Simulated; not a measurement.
# Migration barriers: interstitial H in K2GeF6 (P6_3mc), charge state +1

Defect: interstitial H in K2GeF6 (P6_3mc), charge state +1. Method: PBE, PAW (plane waves to 420 eV).

Settings: 72 host sites, the relaxed PBE lattice, the Γ point alone, smearing 0.01 eV, spin-restricted, no image-charge correction. Static, classical nuclei. The charge state is imposed; whether it is stable for some Fermi level was not computed. Sites that were not tried may lie lower.

Barriers: single points on a 2×2×2 k-point mesh shifted by half a step along c at the bands' geometries.

```json
[
 {"Route": "a concerted move, in which H travels most", "Start site over the lowest site run (eV)": "0.00", "Hop (Å)": "1.49", "Forward barrier (eV)": "0.25", "Backward barrier (eV)": "0.13", "Neighbours at the start": "2 F at 1.15 Å", "Neighbours at the saddle": "F at 0.96, F at 1.87, F at 2.04 Å", "Saddle order": "not checked", "Forward, on the band's own sampling (eV)": "0.25"}
]
```

Paths come from climbing-image nudged elastic band runs.   A further band (a concerted move, in which H travels most, 1.66 Å) gave 0.18 eV forward on its own sampling, 0.31 eV above the lowest site run, but it passes through another well, so it is not taken as a result. A further band (a concerted move, in which H travels most, 1.37 Å) gave 0.24 eV forward on its own sampling, 0.62 eV above the lowest site run, but its whole barrier lies in one image, so it is not taken as a result.
